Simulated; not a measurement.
Substrate model: Si(100) 2x1 dimer surface, one row of 4 dimers, 5 layers, bottom layer H-capped and fixed, every top atom capped by H; cell 7.7 x 15.3 Å; two neighbouring H replaced by OH; about 5 Å thick over the host's atoms, 24 atoms held; the lower dihydride is canted and the layers over it are shifted sideways by a few tenths of an Å, alike in all states. All values below come from PBE-D3(BJ) (plane waves to 420 eV, PAW). Sampling: 2x1x1 k points. The slab states were run without spin polarisation. A thicker slab, a larger cell or a denser mesh can move such energies by a tenth of an eV or more. Energies are static: no zero-point or thermal part. Each state was relaxed from one prepared geometry.

End state of this step: the surface fragment of GeCl4 exchanges a second ligand with a neighbouring O-H group. Atoms near the product:

```
atom     x (Å)  y (Å)   z (Å)
------  ------  -----  ------
H(30)    1.163  4.408   9.010
H(31)    4.587  4.379   9.011
Si(32)   1.615  8.327   7.666
Si(34)   4.227  8.343   7.646
O(62)    5.316  8.591   8.916
O(64)    0.721  8.375   9.119
H(65)    1.971  7.483  10.302
Ge(a0)  -0.916  8.068   9.793
Cl(a2)  -1.011  5.962  10.168
Cl(a3)   2.967  6.764  10.751
Cl(a4)  -0.905  9.185  11.606
```

Q: What energy does it take to move HCl into the gas, one a cell, with the surface relaxed behind it, and what are its closest contacts before it leaves?

A: 0.30 eV. Its closest contacts to the rest of the cell: H(65)...O(64) 1.94 Å, H(65)...Si(32) 2.79 Å, H(65)...Ge(a0) 2.99 Å.
